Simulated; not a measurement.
This concerns the energy of configuration A over configuration B. The value is E(A) − E(B).

Cell A: a stack of composition C11H22N17RhSi21 on the in-plane vectors of Rh (fcc, Fm-3m) (111), but not a cut of that crystal, 72 atoms, rectangular cell of 8.13 × 9.39 Å (76.3 Å²), symmetry P1 within 0.02 Å, 10.5 Å thick under 15 Å of vacuum, so it may be strained; planes from bottom to top: H | C10H15N10RhSi17 | N | CN2 | Si4H6N4, its two faces unlike (dipole correction applied); a model cell; spin state with PBE: run without spin, k-point mesh 5×4×1.
```
CELL_PARAMETERS angstrom
      8.12911     0.00000     0.00000
      0.00000     9.38668     0.00000
      0.00000     0.00000    26.00120
ATOMIC_POSITIONS crystal
  N  0.01025 0.05836 0.69337
  C  0.38754 0.88847 0.51502
  N  0.56819 0.71998 0.44103
  N  0.35573 0.19286 0.66602
  C  0.07161 0.51262 0.35335
  N  0.73758 0.89072 0.51568
  N  0.23184 0.71056 0.43364
  C  0.41006 0.47763 0.39851
  N  0.91315 0.74129 0.67078
  C  0.88935 0.70347 0.43085
  N  0.40685 0.95662 0.40276
  C  0.19242 0.11341 0.53305
  N  0.56049 0.21981 0.37232
  C  0.18609 0.92360 0.62208
  C  0.89047 0.21650 0.34686
  N  0.72698 0.48996 0.37550
  N  0.73245 0.97818 0.41310
  N  0.83073 0.00007 0.61571
  N  0.54744 0.09964 0.57677
  C  0.22909 0.21995 0.36941
  C  0.85035 0.18508 0.52483
  C  0.06131 0.97925 0.41412
  N  0.99672 0.35059 0.44721
  N  0.04294 0.24376 0.62229
  C  0.47833 0.18863 0.46744
  N  0.05522 0.80416 0.51884
  N  0.66583 0.45624 0.48332
  N  0.69313 0.22632 0.66553
  Si 0.82981 0.35558 0.49021
  Si 0.87943 0.61493 0.36643
  Si 0.70167 0.32558 0.34286
  Si 0.41568 0.08840 0.52469
  Si 0.97614 0.90582 0.65169
  Si 0.88534 0.02444 0.37086
  Si 0.17324 0.11255 0.65219
  Si 0.87884 0.15419 0.65236
  Si 0.73180 0.82968 0.45439
  Si 0.56217 0.07803 0.41385
  Si 0.39544 0.81825 0.44816
  Si 0.53490 0.11536 0.64318
  Si 0.18973 0.91740 0.55036
  Si 0.23553 0.02188 0.37211
  Si 0.06242 0.80581 0.45057
  Si 0.73954 0.03237 0.55602
  Si 0.04351 0.32882 0.38179
  Si 0.60207 0.54062 0.42906
  Si 0.04846 0.24813 0.55528
  Si 0.39524 0.28848 0.40949
  Si 0.25541 0.60617 0.37941
  H  0.90644 0.12744 0.49222
  H  0.56049 0.27537 0.48092
  H  0.28060 0.85778 0.64088
  H  0.09246 0.50388 0.31155
  H  0.17155 0.12044 0.49126
  H  0.45333 0.46249 0.35835
  H  0.88774 0.61564 0.45928
  H  0.27207 0.25580 0.33127
  H  0.47595 0.82270 0.53636
  H  0.05624 0.07087 0.44045
  H  0.94877 0.20759 0.30861
  H  0.93198 0.80760 0.53035
  H  0.84512 0.71541 0.32337
  H  0.65592 0.36074 0.28840
  H  0.88509 0.93676 0.32306
  H  0.21614 0.96009 0.31934
  H  0.32559 0.69398 0.33654
  H  0.34837 0.30126 0.66664
  H  0.79542 0.72504 0.68237
  H  0.99206 0.67016 0.68673
  H  0.67058 0.30663 0.69065
  H  0.53676 0.97284 0.66818
  Rh 0.09012 0.45841 0.50507
```

Cell B: a stack of composition C11H22N17RhSi21 on the in-plane vectors of Rh (fcc, Fm-3m) (111), but not a cut of that crystal, 72 atoms, rectangular cell of 8.13 × 9.39 Å (76.3 Å²), symmetry P1 within 0.02 Å, 10.8 Å thick under 15 Å of vacuum, so it may be strained; planes from bottom to top: H | C10H15N11RhSi17 | N | CH3N3Si4 | HN2 | H2, its two faces unlike (dipole correction applied); a model cell; spin state with PBE: run without spin, k-point mesh 5×4×1.
```xyz
72
Lattice="8.1291 0.0000 0.0000 0.0000 9.3867 0.0000 0.0000 0.0000 26.0012" Properties=species:S:1:pos:R:3 pbc="T T T"
N      8.3681     1.3392    17.6483
C      3.1980     8.2445    13.2985
N      4.5587     6.6025    11.4130
N      2.9466     2.4769    16.6958
C      0.4017     4.4994     9.5310
N      6.0137     8.0327    13.6250
N      1.8170     6.4504    11.3351
C      3.2744     4.3194    10.2371
N      7.7483     7.6702    17.9357
C      7.1663     6.2329    11.6908
N      3.1877     8.7174    10.3234
C      1.6367     0.9178    13.4203
N      4.4171     1.7635     9.4136
C      1.6302     9.0724    16.0759
C      7.2068     1.7849     9.3524
N      5.8558     4.2166    10.1235
N      5.8396     8.9207    10.8498
N      6.8006     9.6045    16.0006
N      4.4055     0.8082    14.9031
C      1.7008     1.8644     9.8968
C      6.7140     1.5236    13.4583
C      0.3610     8.8492    10.8523
N      8.1457     3.1663    12.1776
N      0.3941     2.5142    15.3742
C      4.0020     1.6211    11.9494
N      0.5168     7.4710    13.6631
N      5.0878     4.2421    12.7988
N      5.7472     2.6862    16.6204
Si     6.5356     3.3506    12.9639
Si     7.0366     5.4422     9.9664
Si     5.7220     2.8011     9.0331
Si     3.4618     0.7462    13.4575
Si     8.1175     9.0521    17.0023
Si     7.0852    -0.0617     9.7426
Si     1.5058     1.6017    16.4382
Si     7.2372     1.8979    16.4259
Si     5.8640     7.5786    11.9934
Si     4.4524     0.4508    10.5674
Si     3.1367     7.5106    11.5884
Si     4.3992     1.5785    16.4503
Si     1.6421     8.6197    14.2503
Si     1.7271     0.0183     9.7601
Si     0.4824     7.3235    11.9196
Si     5.9803     0.1386    14.4789
Si     0.2323     2.8424    10.4427
Si     4.6723     4.9000    11.2366
Si     0.3386     2.0847    13.6659
Si     3.2337     2.5273    10.5136
Si     1.9061     5.4578     9.9247
H      6.7101     1.1427    12.4219
H      4.9485     2.1332    12.1033
H      2.4480     8.6004    16.6419
H      0.4039     4.3143     8.4438
H      1.6372     0.7060    12.3420
H      3.7382     4.3437     9.2345
H      7.6798     5.4415    12.3966
H      1.7746     2.2357     8.8571
H      3.9045     7.6210    13.8508
H      0.1597     0.2899    11.5474
H      7.8230     1.7914     8.4356
H      7.6596     7.6808    13.9356
H      6.7069     6.5404     9.0095
H      5.6211     3.3451     7.6399
H      6.9970    -0.7812     8.4382
H      1.4555    -0.3740     8.3393
H      2.2677     6.2900     8.7299
H      2.8983     3.4480    16.3911
H      6.8823     7.6468    18.4676
H      8.4872     7.1707    18.4219
H      5.6292     3.6320    16.9680
H      4.4171     0.5433    17.5175
Rh     6.3497     5.6000    13.6354
```

All numbers come from an electronic-structure code, plane waves with PAW, its PAW set soft_1, cutoff 420 eV, 500 eV for r2SCAN. The structures are at rest with PBE, within the held lattices; other levels are single points on them. Neutral cells; Fermi-Dirac smearing of at most 0.10 eV in the solids, energies taken to zero width. The lattices are those relaxed with PBE or held as stated, so at other levels the solids can be strained, which adds to the spread. Larger cells are relaxed on a coarser mesh till forces fall under 0.03 eV/Å, which some starts already meet. A dispersion term (D3(BJ), or D4 for r2SCAN) was computed beside these levels and is taken off wherever the name lacks it. Space groups of crystals are read within 0.01 Å. No zero-point or thermal terms. No structure search was made; lower ones may exist. No Hubbard U is applied. No correction for cell size.

Levels: PBE, LDA, PBEsol, RPBE, r2SCAN, r2SCAN+D4.

**Question.** Say for each level which of the two is the more stable.

**Answer.** A: PBE (-0.80), LDA (-0.07), PBEsol (-0.29), RPBE (-1.10), r2SCAN (-0.49), r2SCAN+D4 (-0.33) (values in eV; within 0.05 eV of zero counts as too close to call). The levels shown span 1.03 eV, from RPBE (-1.10) to LDA (-0.07).
